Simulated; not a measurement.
The parent structure is CdTe in the zinc blende structure (space group F-43m, No. 216; a = 6.489 Å).

Perturbation: every Cd is replaced by Zn; the structure is relaxed again.

Levels (PAW): PBEsol (420 eV, no spin-orbit coupling); PBEsol+SOC (420 eV, spin-orbit coupling included).

The geometry is relaxed with PBEsol.

| Item | Value |
|---|---|
| PBEsol width of the top valence band | 2.71 eV |
| PBEsol valence-band top at Γ | 0.00, 0.00, 0.00 eV |
| PBEsol lowest conduction level above the VBM at special points | Γ 1.24 eV; L 1.73 eV; X 2.19 eV; U 2.56 eV |

Task: What does PBEsol+SOC give at this geometry for the hole mass, width of the top valence band, valence-band top at Γ and lowest conduction level above the VBM at special points?

Result: The hole mass (degenerate bands, along [100]) comes out as 0.087, 0.39 mₑ (at Γ); the width of the top valence band rises by 0.20 eV to 2.91 eV; the valence-band top at Γ (three highest Kramers pairs, from the VBM) goes from 0.00, 0.00, 0.00 eV to 0.00, 0.00, -0.90 eV; the lowest conduction level above the VBM at special points changes from Γ 1.24 eV; L 1.73 eV; X 2.19 eV; U 2.56 eV to Γ 0.96 eV; L 1.45 eV; X 1.90 eV; U 2.26 eV. The threefold valence maximum splits by Δso ≈ 0.90 eV.

Single points use the geometry relaxed with PBEsol. The spin-orbit shifts are approximate. Spin-orbit coupling, missing from the scalar runs, can matter with Te. The levels and masses belong to the bands next to the band gap. Masses are band curvatures over ±0.01 Å⁻¹ around the edge. Stability against distortions was not tested.
